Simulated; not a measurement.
**GeS₂ (model structure, started from the fluorite type, Fm-3m, No. 225, 3 atoms in the cell): properties by level of theory**

```tsv
level (code)	lattice constant a (Å)	formation enthalpy (eV/atom)
PBE	6.221	0.423
PBEsol	6.103	0.330
PBE-D3(BJ)	6.130	0.334
```

The program's density-functional and Hartree–Fock values are scalar-relativistic unless marked +SOC, with PAW data made under PBE.

A model structure was made by putting elements into a prototype or built by hand; it is no filed structure, need not be a known phase, and can be a saddle point held by its symmetry.

The program is a code for electronic structure.
